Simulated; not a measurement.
Take TiB2 (space group P6/mmm, No. 191; a = 3.032 Å, c = 3.224 Å; relaxed with 0.1 eV smearing) as the base. Axes: x lies along a and z along c of the hexagonal cell.

Calculations: unnamed code, PBE, PAW, cutoff 420 eV, spin-orbit coupling left out.

The change: uniaxial strain ε_xx = −1.00 %, all other strain components held at zero, atoms relaxed at fixed cell.

### Question
Predict the stress tensor and what it implies for the stiffness.

### Answer
Stress of the strained cell less that of the base (GPa, compression positive):
```
    6.7     0.0     0.0
    0.0     0.7     0.0
    0.0     0.0     1.1
```

Then −Δσ_ii/ε with ε = -0.0100 gives relaxed-ion elastic constants: C11 ≈ 670 GPa, C12 ≈ 69 GPa and C13 ≈ 106 GPa.

Whether these cells are dynamically stable was not tested. The final runs are not spin-polarised.
